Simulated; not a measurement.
Input and output of a zone-centre phonon calculation for SrF₂ (Fm-3m, 3 atoms in the cell).

Method: PBE (plane waves, PAW).

```
SrF2
1.0
    0.00000     2.88550     2.88550
    2.88550     0.00000     2.88550
    2.88550     2.88550     0.00000
Sr F
1 2
Direct
  0.00000   0.00000   0.00000
  0.25000   0.25000   0.25000
  0.75000   0.75000   0.75000
```

Reference input (self-consistent single point, DFT, PBE, plane waves, default PAW files): basis.ecutwfc = 420 eV; kpoints.mp_grid.grid = 7 7 7; hamiltonian.xc = pbe; hamiltonian.pseudopotentials = {kind: paw} (the program's default PAW files); scf.occupations.method = fermi_dirac; scf.occupations.width = 0.02 eV. This run's input differs from it in these lines:

Input:
```diff
@@ -12,3 +12,3 @@
 kpoints:
-  mp_grid: { grid: [7, 7, 7] }
+  mp_grid: { grid: [6, 6, 6] }
 hamiltonian:
@@ -17,7 +17,7 @@
 scf:
-  occupations: { method: fermi_dirac, width: 0.02 }
-output:
-  forces: true
-  eigenvalues: true
-  stress: true
+  occupations: { method: fixed }
+phonons:
+  method: dfpt
+  dielectric: true
+  rigid_motions: translations
```

Log, with long lists cut:

```
SCF iter   1: F=—  HF=-5167.181374 eV  |F-HF|=—  |Δ(HF+E_count)|=         —  Δρ=3.78e-4  dr2=2.22e-5  ethr=1.77e-3  ⟨swp⟩=6.9  Hψ=4355  notcnv=0  defer=55
all-band conjugate gradients solve this SCF's bands
preconditioner: auto → none
SCF iter   2: F=—  HF=-5167.181675 eV  |F-HF|=—  |Δ(HF+E_count)|=   3.00e-4  Δρ=3.24e-4  dr2=2.30e-5  ethr=9.25e-8  ⟨swp⟩=3.3  Hψ=2337  notcnv=0  defer=89
SCF iter   3: F=—  HF=-5167.181722 eV  |F-HF|=—  |Δ(HF+E_count)|=   4.70e-5  Δρ=1.32e-4  dr2=2.90e-6  ethr=9.25e-8  ⟨swp⟩=2.0  Hψ=1100  notcnv=0  defer=83
SCF iter   4: F=—  HF=-5167.181757 eV  |F-HF|=—  |Δ(HF+E_count)|=   3.53e-5  Δρ=7.29e-5  dr2=1.82e-6  ethr=1.21e-8  ⟨swp⟩=2.1  Hψ=1201  notcnv=0  defer=34
SCF iter   5: F=—  HF=-5167.181757 eV  |F-HF|=—  |Δ(HF+E_count)|=   3.97e-7  Δρ=3.47e-5  dr2=4.49e-7  ethr=7.59e-9  ⟨swp⟩=2.5  Hψ=1086  notcnv=0  defer=5
SCF iter   6: F=—  HF=-5167.181757 eV  |F-HF|=—  |Δ(HF+E_count)|=   7.94e-8  Δρ=4.95e-6  dr2=9.53e-9  ethr=1.87e-9  ⟨swp⟩=2.0  Hψ=1012  notcnv=0  defer=7
SCF iter   7: F=-5167.181757 eV  HF=-5167.181757 eV  |F-HF|=3.55e-11  |Δ(HF+E_count)|=   1.60e-9  Δρ=3.03e-7  dr2=4.63e-11  ethr=1.00e-12  ⟨swp⟩=9.4  Hψ=6042  notcnv=0
SCF 1 converged in 7 iterations: F = -5167.181757 eV  dr2 = 4.63e-11
DFPT response loops at Γ: preconditioner auto → none (the input reference at scf.mixing.eps_inf says where Resta's filter doesn't serve); β = 0.50 …
Free energy (F): -5167.181757 eV
Internal energy: -5167.181757 eV  (E = F + TS)
E sigma→0 (E₀):  -5167.181757 eV
Fermi energy:    3.245202 eV
--- Phonons (Γ-DFPT): 2 representative perturbations + reference, on 46 of 216 k-points (Σ response iterations 6) ---
  k mesh reduced under 4 symmetry operations, with k and −k counted as one. Each operation leaves every solved perturbation unchanged …
  ASR residual: 3.183e-4 → 0.000e0 eV/Å²; symmetrization residual: 1.745e-6 eV/Å²
   [... lines left out ...]
  k-mesh period / interband length: 24.5 Å / 0.88 Å = 27.86 at k = (0.0000, 0.0000, 0.0000), direct gap 7.130 eV — 14 or more, which is no proof of convergence
   [... lines left out ...]
      ω (cm⁻¹)  modes    IR ((D/Å)²/amu)
        218.88      2            10.1954
        290.42      3             0.0000
        385.08      1             5.0977
  optical modes at Γ + LO–TO along q̂ = [0.0000, 0.0000, 1.0000]:
      ω (cm⁻¹)  modes    IR ((D/Å)²/amu)
        218.88      2            10.1954
        290.42      3             0.0000
        385.08      1             5.0977
```

The run converged in 7 iterations. 

Summary of the result:
- Free energy E − TS (on the zero of these files): -5167.1818 eV
- Top of the valence band (on the code's own zero): 3.25 eV
- Gap on the k-point mesh: 7.03 eV
- Zone-centre frequencies (cm⁻¹; negative means imaginary): 0, 0, 0, 219, 219, 219, 290, 290, 290
- ε∞ at this k-point mesh, which may be far from converged in small-gap cells (xx, yy, zz): 2.25, 2.25, 2.25
- Born charges at this mesh (mean of the diagonal, e): Sr 2.42, F -1.21, F -1.21

The starting cell has typed, rounded lattice constants, without a prior relaxation at this level. Its lattice was rescaled by up to half a per cent. The frequencies listed for the zone centre hold no LO-TO term.
